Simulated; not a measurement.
# Ni, three planes-slab (1×1) on hcp Ru, six planes-slab (1×1), started at parallel, shifted by (1/3,2/3) (facing Ni atop Ru, held by symmetry; layers strained to one cell; started ferromagnetic); the local minimum reached from a spacing of 2.4 Å, and another start can end elsewhere

These are PBE+D3(BJ) (plane waves to 420 eV, PAW) values and carry that method's errors. Scalar-relativistic, without spin–orbit coupling; the geometry lies near a switch of the D3 term's coordination numbers. Its k-point mesh 18×18×1, Fermi–Dirac width 0.05 eV. A dipole correction is on.

```
Quantity                                                                                     Result
---------------------------------------------------------------------------------  ----------------
gap between facing atomic planes                                                             2.38 Å
step of the vacuum level across the stack (top less bottom)                                -0.26 eV
in-plane strain of Ni, three planes-slab against the same thin slab relaxed alone           +10.4 %
interaction energy of the frozen layers                                               -260.3 meV/Å²
interaction energy without the D3 term at this geometry                               -181.8 meV/Å²
work functions of the lower and upper faces                                        5.08 and 4.82 eV
```

```
NiRu2
1.0
    2.68011     0.00000     0.00000
   -1.34005     2.32104     0.00000
    0.00000     0.00000    35.27000
Ru Ni
6 3
Direct
  0.33333   0.66667   0.26149
  0.66667   0.33333   0.32022
  0.33333   0.66667   0.38062
  0.66667   0.33333   0.44245
  0.33333   0.66667   0.50280
  0.66667   0.33333   0.56163
  0.66667   0.33333   0.62905
  0.00000   0.00000   0.68298
  0.33333   0.66667   0.73619
```
Starting moments (μB, in the order of the record's atoms Ru Ru Ru Ru Ru Ru Ni Ni Ni): 0.0 0.0 0.0 0.0 0.0 0.0 0.7 0.7 0.7.
